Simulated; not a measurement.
Results of PBE (PAW) for PbI₂ (P6₃mc, No. 186).

Settings: plane-wave cutoff 520 eV, scalar-relativistic PAW data made under PBE.

Computed at the level's own relaxed cell.

Task: What does this level give for the lattice parameter a and c axis length?

Result: 
lattice parameter a: 4.674 Å
c axis length: 15.630 Å

Note: for a layered or molecular solid the relaxed cell lies over 5 % above the published volume, where the minimum can be shallow; the cell comes from a level without a dispersion term, which matters for the spacing of layers, chains or molecules; the volume lies 18 % above that of the published cell.

Spin–orbit coupling is not included; it can shift volumes and moduli of such heavy elements.

The computed numbers hold no vibrational or temperature effects.

The result took roughly 8 core-minutes.
